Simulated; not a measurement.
Consider the following.

End structure of the (111) surface of fcc Cu in its 1x1 cell, outermost plane spacing 2.10 Å in the ideal cut:

```
CELL_PARAMETERS angstrom
      2.56680     0.00000     0.00000
     -1.28340     2.22291     0.00000
      0.00000     0.00000    26.50000
ATOMIC_POSITIONS crystal
  Cu 0.33333 0.66667 0.30312
  Cu 0.66667 0.33333 0.38152
  Cu 0.00000 0.00000 0.46042
  Cu 0.33333 0.66667 0.53958
  Cu 0.66667 0.33333 0.61848
  Cu 0.00000 0.00000 0.69688
```

Model: 6-atom slab, 10.5 Å thick at the start (thin: gaps and levels are the slab's own), 17x17x1 mesh, Fermi-Dirac 0.1 eV, dipole correction, all atoms relaxed; symmetry of the start imposed; no spin, no spin-orbit, no U.

### Question
Predict the work function of the top face from PBE run with an electronic-structure code.

### Answer
4.80 eV

### Question
Give the surface energy (mean of both faces) at the level PBE.

### Answer
1.34 J/m^2
